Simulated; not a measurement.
System: Al4C3 (R-3m, No. 166). Method: revPBE (PAW).

Settings: plane-wave cutoff 520 eV, scalar-relativistic PAW data made under PBE.

Computed at the level's own relaxed cell.

Question: What does this level give for the equilibrium volume per atom, equilibrium lattice constant a and c axis length?

Answer: 
- equilibrium volume per atom: 11.82 Å³/atom
- equilibrium lattice constant a: 3.370 Å
- c axis length: 25.244 Å

Note: the bulk modulus comes from volumes at which shape and atoms were relaxed.

It cost roughly 8 core-minutes of CPU time.
